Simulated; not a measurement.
# ZrC: stress against strain

ZrC (rock salt, Fm-3m, 13.051 Å³/atom at rest) under an equal strain ε in the (111) plane with the normal axis free, as in a coherent film. PBE in a plane-wave DFT program (PAW, default set), 420 eV, 21×21×21 Γ-centred mesh, Fermi-Dirac smearing 0.10 eV; ions are relaxed within the symmetry of each cell. Stress is positive for a compressed cell.

Here s stands for strain and y for stress xx.

| strain (%) | stress xx (GPa) |
|---|---|
| -2.50 | ? |
| -1.25 | 6.26 |
| -0.83 | 4.09 |
| -0.42 | 2.04 |
| 0.00 | 0.00 |
| 0.42 | -1.98 |
| 0.83 | -3.86 |
| 1.25 | -5.72 |

Task: Fit y against s with a straight line, and predict the withheld value at s = -2.50.

Result: Means: s 0, y 0.119. About the means, the sum of products is -23.262 and the sum of squares of s is 4.8556; the slope is their ratio. Least squares gives y = 0.119 - 4.7907·s. Residuals (row less fit): 0.153, -0.005, -0.091, -0.119, -0.087, -0.003, 0.149; standard error 0.123 (degrees of freedom: 5). The slope gives the biaxial elastic modulus of this plane = 479 ± 6 GPa. At the withheld row, y = 0.119 - 4.7907 × (-2.50) = 12.096 GPa. The calculation gives 13.07 GPa, 0.974 GPa above the prediction (5.2 % of the range of y in the table). The row lies outside the fitted rows, so this is an extrapolation. From the scatter of the fitted rows alone, a prediction at this place has a standard error of 0.192 GPa, so the miss is 5.1 times that.

One order more, fitted to all 13 runs of the series, follows each within 0.01, so the miss is the next term of a smooth law. In a metal these values are sensitive to mesh and smearing; energies are taken to zero smearing, stresses follow the free energy. Rows are the converged runs of the series near zero and its far end; series whose fitted rows scatter by over a few per cent of the range, as at a crossing or softening among them, aren't shown in this form. Most that stay on the fit to the last digits aren't either.
